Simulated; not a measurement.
Step 2 of the relaxation of Si on the As site in zinc-blende BAs, charge −1: positions (Å) and forces (eV/Å). The numbers are results of PBE, PAW (plane waves to 420 eV), not measurements. 2×2×2 shifted k-points, no spin polarisation. The relaxation began from host sites, with small random moves. Other starts of this defect can end lower.

```
64
Lattice="9.6190 0.0000 0.0000 0.0000 0.0000 -9.6190 0.0000 9.6190 0.0000" Properties=species:S:1:pos:R:3:forces:R:3 pbc="T T T"
B      0.0109     0.0163    -0.0067   -0.0441   -0.1948    0.0875
B      0.0090     2.3937    -2.3834    0.1479    0.3937   -0.0794
B      2.3515     2.4156    -0.0318    0.4701    0.1716    0.0199
B      2.4047     0.0343    -2.4057    0.1462   -0.2787   -0.1920
Si     1.1905     3.5930    -1.2158   -0.0254    0.1193    0.0091
As     1.1855     1.2189    -3.5991    0.1789   -0.1300   -0.1946
As     3.5966     1.2261    -1.2013    0.0552   -0.2083    0.0828
As     3.5836     3.6295    -3.5697    0.0303   -0.1648   -0.3533
B      0.0150     4.7830    -0.0623    0.0080    0.0899    0.3670
B      0.0122     7.2022    -2.4079   -0.2228    0.0683    0.1103
B      2.3815     7.1868     0.0169    0.1212    0.1860   -0.2379
B      2.3633     4.8112    -2.3606    0.1154   -0.2064   -0.1626
As     1.2190     8.4395    -1.2224   -0.2291   -0.4313    0.3773
As     1.2031     6.0113    -3.6009    0.1063   -0.2485   -0.1277
As     3.6088     6.0058    -1.2008   -0.4108    0.0720   -0.1399
As     3.6067     8.4147    -3.6083   -0.0584    0.2406    0.0241
B      0.0023    -0.0109    -4.7996    0.0593    0.0925   -0.0416
B     -0.0202     2.3999    -7.2237    0.2367    0.0782   -0.2149
B      2.4113     2.4127    -4.8199   -0.2588   -0.0137    0.2380
B      2.4007    -0.0295    -7.2314   -0.0757    0.2247    0.0251
As     1.1886     3.5885    -6.0311    0.1563    0.1813    0.2671
As     1.2270     1.2165    -8.4339   -0.4456   -0.2983    0.1865
As     3.5777     1.2014    -6.0299    0.4268   -0.1316    0.2191
As     3.6049     3.5555    -8.4207   -0.2617    0.4605   -0.0922
B     -0.0139     4.7903    -4.8150    0.2796    0.0341    0.1381
B     -0.0082     7.2273    -7.2093    0.0413   -0.2313   -0.0244
B      2.4110     7.2161    -4.8160   -0.1680   -0.1520    0.0855
B      2.4080     4.7932    -7.2151   -0.1185   -0.1233   -0.1036
As     1.1961     8.4086    -6.0059    0.1130    0.1022   -0.1238
As     1.1664     5.9834    -8.3999    0.2266    0.1357   -0.4999
As     3.5995     5.9881    -6.0094    0.0422    0.0992    0.0069
As     3.6058     8.3897    -8.4359   -0.0516    0.1260    0.2113
B      4.8109    -0.0094    -0.0134   -0.1347    0.0421   -0.0749
B      4.8062     2.4026    -2.4172    0.1122    0.0137    0.2364
B      7.2237     2.4358     0.0142   -0.0113   -0.4834   -0.1510
B      7.2366    -0.0155    -2.3892   -0.1609    0.0171   -0.1338
As     6.0096     3.6034    -1.1800   -0.2469   -0.0725   -0.3817
As     6.0257     1.1852    -3.6053   -0.2066    0.1436    0.0293
As     8.4344     1.2029    -1.2124   -0.2692    0.1618    0.2411
As     8.4247     3.5705    -3.6069   -0.1065    0.2696    0.2510
B      4.7713     4.7986    -0.0077    0.4232   -0.0436    0.2582
B      4.8168     7.2191    -2.4139   -0.1109   -0.0877    0.2142
B      7.2205     7.2072    -0.0013   -0.1181   -0.0360   -0.0905
B      7.1898     4.7759    -2.4113    0.1982    0.2425   -0.0842
As     6.0201     8.4064    -1.2049   -0.0105    0.0934   -0.0101
As     6.0004     6.0096    -3.6116    0.1413   -0.2157   -0.0329
As     8.3960     5.9812    -1.2109    0.3761    0.2720   -0.0215
As     8.4247     8.3933    -3.6036   -0.0688    0.1300   -0.0533
B      4.7991     0.0081    -4.8160    0.0506   -0.1321   -0.0182
B      4.8270     2.3914    -7.2014   -0.2440    0.0169   -0.1463
B      7.2092     2.4110    -4.7990    0.0728   -0.1813   -0.1854
B      7.2141     0.0146    -7.2143   -0.0464   -0.1446    0.0083
As     6.0134     3.6064    -6.0072   -0.0400   -0.0726    0.0386
As     6.0019     1.1978    -8.4288    0.3001    0.1058    0.1352
As     8.4291     1.2104    -6.0016   -0.2965   -0.1627   -0.1070
As     8.4300     3.6493    -8.4425   -0.1039   -0.4404    0.2530
B      4.7979     4.7883    -4.7963    0.0101    0.1426   -0.0728
B      4.7993     7.1932    -7.2130    0.0728    0.0939   -0.0693
B      7.2193     7.1961    -4.8179   -0.0190    0.0463    0.0289
B      7.2043     4.8089    -7.2190    0.1169    0.0088   -0.0404
As     6.0055     8.4091    -6.0179    0.0477    0.0588    0.0237
As     6.0054     6.0097    -8.4277   -0.1253   -0.1528    0.0955
As     8.4350     5.9911    -6.0195   -0.4395    0.2410    0.0623
As     8.4073     8.4223    -8.4188    0.2464    0.0631   -0.0696
```

The cell's energy here lies 0.21 eV above the relaxed end, reached after 4 steps.
